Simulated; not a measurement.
Results of revPBE (PAW) for cubic perovskite RbZnF₃.

Numerical settings: plane-wave cutoff 520 eV, 8×8×8 k mesh, Fermi–Dirac smearing 0.01 eV, scalar-relativistic PAW data made under PBE.

Energies at three volumes about the minimum:

```
V (Å³/atom)  E − E_lowest (meV/atom)
-----------  -----------------------
15.085                          1.16
15.393                          0.00
15.701                          1.08
```

**Question.** Fit a parabola by hand: where is the minimum, what lattice constant follows, and what is the bulk modulus?

**Answer.** Slopes: (0.00 − 1.16)/(15.393 − 15.085) = -3.766 and (1.08 − 0.00)/(15.701 − 15.393) = 3.506 meV/Å³. Curvature E″ = 2 × (3.506 − (-3.766))/(15.701 − 15.085) = 23.610 meV/Å⁶. From the middle of the first interval, the slope vanishes at V0 = 15.2390 − (-3.766)/23.610 = 15.399 Å³/atom. B = V0 E″ = 15.399 × 23.610 meV/Å³ × 0.1602 GPa per meV/Å³ = 58.3 GPa. With 5 atoms in the cube, a = (5 × 15.399)^(1/3) = 4.254 Å. The full Birch–Murnaghan fit to all volumes gives V0 = 15.393 Å³/atom and B0 = 58.1 GPa.

Measured, for comparison: equilibrium volume per atom 14.01 Å³/atom (temperature not stated, no zero-point or thermal correction; as tabulated in Moreira and Dias (2007), arXiv:cond-mat/0703451). Computed (rounded) less measured: equilibrium volume per atom +9.9 %. For the largest miss, another phase or state or a fault of the measured value is possible beside the level's own.

Note: the volume lies 10 % above that of the published cell.

The program is a quantum-chemistry and plane-wave code.
